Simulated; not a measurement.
Worked example: self-consistent single point of VBr2 (P3m1, 3 atoms in the cell) in the unnamed code.

Method of the run: LDA (PW92), default PAW files made with PBE (plane waves; the unnamed code).

The change in words: 1 x 1 x 1 supercell, one Br atom moved by 0.02 angstrom along z. Reference geometry:
```yaml
crystal:
  lattice:
    - [3.83503, 0.00000, 0.00000]
    - [-1.91752, 3.32123, 0.00000]
    - [0.00000, 0.00000, 6.43209]
  atoms:
    - { symbol: V, position: [0.00000, 0.00000, 0.00000], spin: 2.0 }
    - { symbol: Br, position: [0.33333, 0.66667, 0.22860] }
    - { symbol: Br, position: [0.66667, 0.33333, 0.77140] }
```
(The spins are starting values, not results.)

Reference input (self-consistent single point, DFT, LDA (PW92), plane waves, default PAW files made with PBE): basis.ecutwfc = 420 eV; kpoints.mp_grid.grid = 8 8 4; hamiltonian.xc = lda; hamiltonian.pseudopotentials = {kind: paw} (the program's default PAW files); magnetization.spin_polarized = true; scf.occupations.method = fermi_dirac; scf.occupations.width = 0.05 eV. This run's input differs from it in these lines:

Unnamed-code input:
```diff
@@ -9,3 +9,3 @@
     - { symbol: Br, position: [0.33333300, 0.66666700, 0.22860000] }
-    - { symbol: Br, position: [0.66666700, 0.33333300, 0.77140000] }
+    - { symbol: Br, position: [0.66666700, 0.33333300, 0.77450900] }
 basis:
```

Output (repeated stretches shortened):

```
SCF iter   1: F=—  HF=-8251.685593 eV  |F-HF|=—  |Δ(HF+E_count)|=         —  Δρ=1.01e-1 (↑1.01e-1 ↓1.84e-2)  dr2=1.86e1  dr2_m=1.76e0  M=3.000 μB ∫|m|=3.433 μB  β_m=0.30  ethr=3.10e-3  ⟨swp⟩=6.1  Hψ=6582  notcnv=0
Mixer restart at iter 1: flushing history
all-band conjugate gradients solve this SCF's bands
preconditioner: auto → Resta (q_TF=auto, 2.268 Å⁻¹)
   [... lines left out ...]
SCF iter   9: F=—  HF=-8250.037522 eV  |F-HF|=—  |Δ(HF+E_count)|=   1.54e-7  Δρ=3.68e-6 (↑3.68e-6 ↓2.87e-6)  dr2=4.93e-8  dr2_m=1.45e-9  M=3.000 μB ∫|m|=3.154 μB  β_m=0.99  ethr=3.57e-9  ⟨swp⟩=2.3  Hψ=2036  notcnv=0  defer=57
SCF iter  10: F=-8250.037522 eV  HF=-8250.037522 eV  |F-HF|=8.37e-10  |Δ(HF+E_count)|=   3.20e-8  Δρ=7.78e-7 (↑7.78e-7 ↓7.23e-7)  dr2=2.52e-9  dr2_m=1.83e-11  M=3.000 μB ∫|m|=3.154 μB  ethr=1.83e-10  ⟨swp⟩=6.1  Hψ=5559  notcnv=0
SCF 1 converged in 10 iterations: F = -8250.037522 eV  dr2 = 2.52e-9
Magnetization: 3.0000 μB (15.0000 up, 12.0000 down)
Absolute magnetization: 3.1542 μB (∫|ρ↑−ρ↓|, with the PAW one-centre terms)
Spin contamination: 0.0210 ħ² per cell (⟨S²⟩ above its minimum at these occupations)
Per-site moments (μB) at R_I (Å): [(2.550410923023876, 1.0918465966233695), (-0.02063604839837738, 1.096388330327994), (-0.020949783248731698, 1.0918465966233695)]
Free energy (F): -8250.037522 eV
Internal energy: -8250.037431 eV  (E = F + TS)
E sigma→0 (E₀):  -8250.037477 eV
Entropy (-TS):   -0.000090 eV (-0.030 meV/atom)
Fermi energy:    6.234794 eV
--- Forces (eV/Å), atoms counted from 1 ---
  atom   1  V      0.00000000     0.00000000     0.05188316
  atom   2  Br    -0.00000000    -0.00000000    -0.64311724
  atom   3  Br     0.00000000     0.00000000     0.59127358
--- Stress (GPa, compression-positive) ---
       -4.974788       0.000000      -0.000000
        0.000000      -4.974788      -0.000000
       -0.000000      -0.000000      -4.489915
  P = ⅓ Tr σ = -4.8132 GPa (-48.132 kbar)
  The stress holds the Pulay correction. Without it, at fixed plane waves, as pw.x and ABINIT print it: P = -4.8445 GPa
```

The run converged in 10 iterations. Against the reference run the free energy falls by 4.2 meV/atom, the pressure goes from -5.03 to -4.81 GPa, the largest force goes from 0.670 to 0.643 eV/Å and the size of the net moment stays at 1.00 μB/atom.

The starting cell comes from a database of computed structures (which also holds hypothetical and non-ambient phases and stackings), without a prior relaxation at this level. Its lattice was rescaled by up to half a per cent. For this run, on top of that: 1 x 1 x 1 supercell, one Br atom moved by 0.02 angstrom along z. With one magnetic atom in the cell only a parallel order is possible. With a pressure of about -5 GPa the cell is away from its equilibrium volume at this level. The unnamed code's pressure includes its estimate of the finite-basis (Pulay) stress.
